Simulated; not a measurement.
Ti on the Si site (Ti_Si) in TiSi2 (Fddd) (start: the Si site; 48-site cell, 4×5×4 shifted sampling), charge 0. All values below come from PBE, PAW (plane waves to 420 eV).

- total energy of the defect cell = -62230.3861 eV
- total energy of the perfect cell = -60367.4394 eV
- μ(Si) in silicon, atoms added −1 = -635.8110 eV
- μ(Ti) in hcp Ti, atoms added +1 = -2499.6684 eV
- Δμ(Si), Ti-rich = -0.837 eV
- Δμ(Ti), Ti-rich = 0.000 eV

**Question.** Work out the formation energy at the Ti-rich limit set by hcp Ti alone, with other titanium silicides left out.

**Answer.** E_f = E(defect) − E(perfect) − Σ n μ = -1862.947 − (-1863.021) = 0.07 eV. This limit is a formal bound: Ti-richer silicides such as TiSi and Ti5Si3 form before hcp Ti does, so where TiSi2 is stable the defect costs more. The perfect cell also wasn't quite at rest, which adds some uncertainty to so small a value.
